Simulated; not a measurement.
Input:

End structure of the 1x1 (110) surface of RuAl (cut with top plane Al + Ru):

```xyz
8
Lattice="3.0036 0.0000 0.0000 0.0000 4.2477 0.0000 0.0000 0.0000 25.5000" Properties=species:S:1:pos:R:3 pbc="T T T"
Al     0.0000     2.1239     9.5793
Ru     1.5018     0.0000     9.5911
Al     0.0000     0.0000    11.6925
Ru     1.5018     2.1239    11.7028
Al     0.0000     2.1239    13.8075
Ru     1.5018     0.0000    13.7972
Al     0.0000     0.0000    15.9207
Ru     1.5018     2.1239    15.9089
```

Slab: 8 atoms, 6.3 Å thick at the start (thin: gaps and levels are the slab's own); k 10x8x1, smearing 0.1 eV, dipole-corrected; 4 atoms held, the rest relaxed; start symmetry kept, larger cells not searched; no spin, no spin-orbit, no U.

Question: What is the computed work function of the top face (PBE run with an electronic-structure code)?

Answer: 4.71 eV
